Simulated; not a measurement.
# NH3 on the 1x1 (110) surface of rutile TiO2 (cut with top plane O), one in a 2x1 cell, started at the site 'over O at depth 1.2 Å'

Host crystal: rutile TiO2, with a band gap (PBE, scalar-relativistic without spin-orbit coupling).

All values below come from r2SCAN, at the PBE geometry (plane waves to 500 eV, PAW).

Slab: 52 atoms, 12.7 Å thick at the start under the adsorbate; k 4x3x1, smearing 0.01 eV, dipole-corrected; single point; no symmetry held, on the structure that PBE left; no spin, no spin-orbit, no U, no dispersion correction. At the end it is bonded to Ti. In PBE it is, or lies within 0.03 eV of, the lowest of the starts that converged; the order may differ at this level.

- adsorption energy against NH3(g) at the same level: -1.05 eV
- change of the step from the bottom to the top vacuum level, against the clean slab: -1.88 eV
- height of the binding atom over the mean of the host atoms within 0.3 Å of the top one: 0.852 Å
- nearest host atoms of the binding atom: Ti at 2.32 Å, O at 2.80 Å, O at 2.81 Å
- note: in the relaxation the adsorbate left its starting site by 1.8 Å

A negative adsorption energy means that the adsorbate is more stable on the surface than in its reference.
